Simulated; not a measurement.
Cell and atoms of liquid or glassy (it is in mid-quench) Ti20O40H2: The frame is taken from the quench, at a set temperature of 1885 K (mean kinetic temperature of the ramp that ends there 2009 K), run with the CHGNet potential and a short-range wall. O atoms were pushed apart under 1.9 Å during the dynamics, to hinder bonds among them. The volume is set by the preparation, not predicted. It is a model cell: composition and starting density were chosen by hand, and all elements were melted together. Formal charges leave 2 electrons over. Levels lie close to the Fermi energy in this frame, and no moments were tried. The stretch lasted under a few ps.

```
CELL_PARAMETERS angstrom
      9.07278     0.00000     0.00000
      0.00000     9.07278     0.00000
      0.00000     0.00000     9.07278
ATOMIC_POSITIONS crystal
  Ti 0.73931 0.26609 0.91442
  Ti 0.40647 0.24910 0.68134
  Ti 0.43962 0.07787 0.01009
  Ti 0.54656 0.90954 0.48523
  Ti 0.93434 0.51018 0.49266
  Ti 0.76780 0.94283 0.13378
  Ti 0.57324 0.69871 0.19550
  Ti 0.59881 0.58026 0.56728
  Ti 0.12771 0.03917 0.18783
  Ti 0.99870 0.74671 0.87169
  Ti 0.83349 0.06051 0.64441
  Ti 0.24587 0.33728 0.09743
  Ti 0.22172 0.56166 0.68405
  Ti 0.89595 0.22726 0.31528
  Ti 0.20631 0.36143 0.44549
  Ti 0.19654 0.70216 0.27201
  Ti 0.83597 0.52809 0.15003
  Ti 0.49344 0.58613 0.91968
  Ti 0.17087 0.95416 0.57376
  Ti 0.51872 0.30900 0.31648
  O  0.86159 0.89035 0.96981
  O  0.90033 0.68102 0.40932
  O  0.82586 0.22746 0.75031
  O  0.59779 0.06328 0.59669
  O  0.95121 0.43121 0.29408
  O  0.54741 0.30568 0.80816
  O  0.92260 0.08512 0.47223
  O  0.17227 0.88618 0.38420
  O  0.50438 0.78065 0.00972
  O  0.19980 0.58655 0.49526
  O  0.46294 0.38105 0.50049
  O  0.13483 0.19140 0.04472
  O  0.35897 0.87262 0.59628
  O  0.00336 0.58286 0.01500
  O  0.03433 0.34619 0.52788
  O  0.45374 0.10295 0.34252
  O  0.65513 0.87128 0.30494
  O  0.24248 0.38051 0.70237
  O  0.18842 0.84028 0.82075
  O  0.83980 0.28745 0.08829
  O  0.60068 0.49471 0.21804
  O  0.92135 0.05437 0.19625
  O  0.23833 0.46110 0.26567
  O  0.01509 0.62257 0.73545
  O  0.41746 0.25353 0.12423
  O  0.24660 0.14573 0.57137
  O  0.96857 0.92214 0.69847
  O  0.43549 0.59556 0.72503
  O  0.31514 0.97826 0.11093
  O  0.74757 0.48005 0.60416
  O  0.64784 0.08682 0.04760
  O  0.71683 0.29954 0.34472
  O  0.18410 0.19721 0.31429
  O  0.69746 0.50582 0.92666
  O  0.08041 0.80012 0.16269
  O  0.76737 0.71194 0.12915
  O  0.39301 0.08956 0.83310
  O  0.40342 0.68741 0.31758
  O  0.67653 0.75691 0.54568
  O  0.33510 0.50011 0.02425
  H  0.35844 0.13974 0.36037
  H  0.29043 0.81227 0.81168
```

These are PBE, scalar-relativistic without spin-orbit coupling (plane waves to 420 eV, PAW) values and carry that method's errors. Sampling: the zone centre alone; Fermi-Dirac width 0.1 eV; no spin polarisation. One k-point is coarse where levels lie close to the Fermi energy, as here: forces can move by some tenths of an eV/Å on a denser mesh.

Problem. What static pressure (without the ions' kinetic part) does the frame have on this sampling and cutoff?

Solution. 4.74 GPa

Problem. Give the DFT forces beside those of the CHGNet potential, and the mean absolute difference of the components.

Solution. 
```tsv
atom	Fx	Fy	Fz	Fx CHGNet	Fy CHGNet	Fz CHGNet
Ti1	-2.47	2.75	3.00	-2.96	2.40	3.04
Ti2	1.19	-1.92	0.96	1.24	-2.21	1.15
Ti3	1.97	-0.48	1.81	2.09	-0.44	1.53
Ti4	-2.00	0.71	0.49	-2.03	0.46	0.42
Ti5	-3.44	4.95	0.65	-4.09	6.36	0.32
Ti6	0.27	-1.44	-1.44	0.07	-1.29	-1.52
Ti7	-2.19	0.91	1.04	-2.02	1.08	0.49
Ti8	-2.53	-0.25	-0.14	-2.21	0.67	-0.32
Ti9	2.16	-1.67	-0.33	2.05	-1.90	-0.17
Ti10	0.34	2.43	3.94	0.59	2.73	4.73
Ti11	-0.44	-1.75	-1.42	-0.82	-1.87	-0.82
Ti12	-1.22	2.43	2.09	-0.71	2.77	1.51
Ti13	-0.69	4.81	1.81	-0.74	5.11	1.70
Ti14	0.44	0.62	-0.29	0.45	0.54	-0.82
Ti15	2.09	-1.40	-0.04	2.54	-0.90	-0.27
Ti16	0.49	-0.59	2.25	0.83	-0.97	2.59
Ti17	1.25	-0.84	-3.65	1.26	-0.53	-3.47
Ti18	1.57	-1.02	1.12	1.60	-0.55	1.49
Ti19	1.48	-0.23	0.73	1.41	-0.12	1.06
Ti20	1.55	-0.05	-1.05	0.99	0.13	-1.12
O21	0.43	-0.43	-1.40	0.25	-0.39	-1.44
O22	1.26	-1.09	-0.29	1.57	-1.81	-0.45
O23	1.76	-0.48	-0.59	2.19	-0.27	-0.82
O24	2.01	-0.37	0.29	1.92	0.01	0.31
O25	0.20	0.38	-0.12	0.43	-0.16	0.22
O26	0.08	0.25	0.24	0.02	0.42	0.19
O27	-0.49	0.56	0.32	-0.30	0.74	-0.30
O28	-0.35	0.74	0.79	-0.31	0.91	0.59
O29	0.32	-2.51	-0.10	0.34	-2.48	-0.12
O30	-0.99	-0.23	-0.68	-1.16	-0.10	-0.69
O31	-0.93	-0.01	0.04	-0.88	-0.09	-0.02
O32	-1.45	-1.53	-1.68	-1.83	-1.93	-1.62
O33	0.66	0.11	-1.06	0.67	-0.09	-1.10
O34	-1.62	-0.04	0.50	-1.42	0.03	0.49
O35	-0.28	-2.67	1.05	0.06	-3.40	1.02
O36	3.43	-0.43	0.64	3.63	-0.34	0.37
O37	-1.00	0.81	-0.68	-1.15	0.76	-0.82
O38	0.63	-2.79	0.78	0.45	-3.09	0.84
O39	-0.74	-0.79	-0.01	-0.70	-0.52	-0.13
O40	-0.05	1.63	-0.66	0.20	1.70	-0.57
O41	0.33	0.90	-0.25	0.17	0.32	-0.34
O42	-0.04	-0.09	0.74	0.56	0.11	1.03
O43	-0.40	0.52	0.17	-0.96	-0.09	0.66
O44	0.54	-3.04	-3.58	0.26	-3.55	-4.27
O45	1.87	0.32	0.04	2.26	0.18	0.52
O46	0.09	-0.44	0.22	0.02	-0.47	0.14
O47	-0.36	0.67	-0.49	-0.33	0.60	-0.53
O48	0.26	0.62	-0.27	0.43	0.44	-0.45
O49	-2.08	-1.45	1.22	-2.48	-1.39	1.41
O50	2.11	-0.80	-0.29	2.16	-1.19	0.04
O51	0.14	0.24	-1.01	0.08	0.11	-0.90
O52	-0.92	-1.88	1.32	-0.86	-1.95	1.47
O53	-1.14	-0.32	-1.10	-1.20	0.04	-0.86
O54	-1.30	-0.30	0.77	-1.18	-0.47	1.05
O55	0.48	1.15	-1.78	0.02	1.24	-2.37
O56	0.33	0.25	0.75	0.09	0.00	0.85
O57	-1.63	0.26	-3.20	-1.54	0.54	-3.31
O58	0.80	1.48	-0.48	0.87	1.77	-0.55
O59	-1.47	0.81	1.07	-1.52	0.62	1.46
O60	1.52	2.28	-3.44	1.72	2.11	-3.41
H61	-2.51	-0.46	0.37	-2.51	-0.35	0.51
H62	0.70	0.23	0.29	0.44	-0.01	0.37
```
(forces in eV/Å)
Mean absolute difference 0.233 eV/Å against an r.m.s. DFT component of 1.44 eV/Å.
